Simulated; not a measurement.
## Thickness series in hypothetical diamond Ru

Consider Ru in the diamond structure (space group Fd-3m, No. 227; a = 5.4546 Å; a hypothetical phase, not in the database extracts checked). Axes: x, y, z lie along the cube axes.

Free-standing slabs (2 atom(s) a layer) normal to [110] with 15 Å of vacuum; in-plane cell held at bulk.

Level of theory: PBE, PAW, 420 eV (spin-orbit coupling left out).

Notes on the quantities. layer's space group: with vacuum; excess energy per area of both faces: slab less bulk energy over the cell's area: twice a surface energy; uncertain by up to 0.1 J/m².

```csv
case,layer's space group,excess energy per area of both faces,shortest interatomic distance
base,–,–,2.362 Å
1 layer,Pmma (No. 51),–,2.184 Å
2 layers,Pmna (No. 53),3.72 J/m²,2.266 Å
3 layers,Pmma (No. 51),3.89 J/m²,2.333 Å
4 layers,Pmna (No. 53),3.9 J/m²,2.316 Å
5 layers,Pmma (No. 51),3.9 J/m²,2.322 Å
6 layers,Pmna (No. 53),3.9 J/m²,2.322 Å
7 layers,Pmma (No. 51),3.9 J/m²,2.321 Å
```

The excess energy carries the mismatch between the slab's and the bulk's meshes. Whether these cells are dynamically stable was not tested. The final runs are not spin-polarised. Ru has a high density of states at the Fermi level and may be magnetic at this level.
